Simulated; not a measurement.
## KI: 2 layers

Consider KI in the rock salt structure (space group Fm-3m, No. 225; a = 7.181 Å). Axes: x, y, z lie along the cube axes.

It is then changed as follows: a free-standing slab of 2 layers (4 atoms, 2 a layer) is cut normal to the z axis, with 15 Å of vacuum and the in-plane cell held at bulk.

The values are results of an electronic-structure code, PBE, PAW, cutoff 420 eV, scalar-relativistic without spin-orbit coupling, not measurements. Settings: 7×7×1 k-points, 0.05 eV Fermi–Dirac smearing, for the changed cell.

| quantity | base | changed | shift |
|---|---|---|---|
| layer's space group (with vacuum) | – | P4/nmm (No. 129) | – |
| shortest interatomic distance | 3.591 Å | 3.540 Å | -0.051 Å |
| band gap | 3.86 eV | 3.98 eV | +0.126 eV |
| gap character | – | direct at Γ | – |
| valence-band top at Γ (three highest levels, from the VBM) | 0.00, 0.00, 0.00 eV | 0.00, 0.00, -0.14 eV | – |
| excess energy per area of both faces (slab less bulk energy over the cell's area: twice a surface energy) | – | 0.16 J/m² | – |

Slab and bulk use different k-meshes, which limits the precision of the excess energy. Spin-orbit coupling, missing from the scalar runs, can matter with I. No phonon test of stability was made. Labels are those of the standard path for the cell's own space group.
